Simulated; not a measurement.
The parent structure is Fe in the bcc (W type) structure (space group Im-3m, No. 229; a = 2.832 Å; ferromagnetic). Axes: x, y, z lie along the cube axes.

Method: Kohn–Sham DFT with the PBE functional, run with PAW and 420 eV plane waves, no spin-orbit coupling.

The change: every lattice vector is stretched by 1.06 %, atoms relaxed at fixed cell.

Problem. Predict the stress tensor and what it implies for the stiffness.

Solution. Stress of the strained cell less that of the base (GPa, compression positive):
```
   -5.9     0.0     0.0
    0.0    -5.9     0.0
    0.0     0.0    -5.9
```

Then B = −ΔP/(ΔV/V₀) with ΔV/V₀ = 0.0321 gives secant stiffness values (nonlinear terms included at this strain): B ≈ 183 GPa.

As a check, the harmonic strain energy −½ V₀ Δσ:ε is 6.6 meV/atom; the computed energy rise is 6.9 meV/atom.

The magnetic state is the one reached from the starting moments; the real material's order can differ, and small cells can't hold many antiferromagnetic ones. Whether these cells are dynamically stable was not tested.
